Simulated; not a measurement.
**Step by step: formation energy of ZrTa (CsCl type, Pm-3m) from the elements**

We look at the formation energy of ZrTa (CsCl type, Pm-3m) from the elements. Reaction: Zr (hcp) + Ta (bcc) → ZrTa (CsCl type). The sign is products less reactants. The value is per atom of the solid.

ZrTa (CsCl type, Pm-3m), 2 atoms in the cell; this is a structure built by hand that this text hasn't matched to a measured one. Conventional cell: a = b = c = 3.4431 Å, α = β = γ = 90.00°.

Method: PAW, neutral cells at 0 K with nuclei at rest, on structures from PBE. The program runs with its default PAW set. Other levels take these structures. The lattices are those relaxed with PBE, so at other levels the solids can be strained, which adds to the spread. A D4 dispersion term was computed beside r2SCAN and is taken off here; LDA was run without one. The runs are scalar-relativistic, without spin-orbit coupling.

Total energies of the cells in eV, at zero smearing width. They compare only within one column; the weights balance every element.

```csv
cell,atoms,weight,r2SCAN,LDA
ZrTa (CsCl type),2,+2,-14138.85257,-13759.62709
Zr (hcp),2,−1,-8390.04325,-8154.85654
Ta (bcc),1,−2,-9944.31688,-9682.56812
```

r2SCAN: 2 × (-14138.85257) − (-8390.04325) − 2 × (-9944.31688) = 0.972 eV; dividing by 4 atoms gives 0.24 eV/atom.

LDA: 2 × (-13759.62709) − (-8154.85654) − 2 × (-9682.56812) = 0.739 eV; dividing by 4 atoms gives 0.18 eV/atom.

What follows from the r2SCAN value: A formula unit of ZrTa has 2 atoms, so it forms with 0.2430 × 2 = 0.486 eV, or 46.9 kJ/mol at 96.485 kJ/mol per eV.
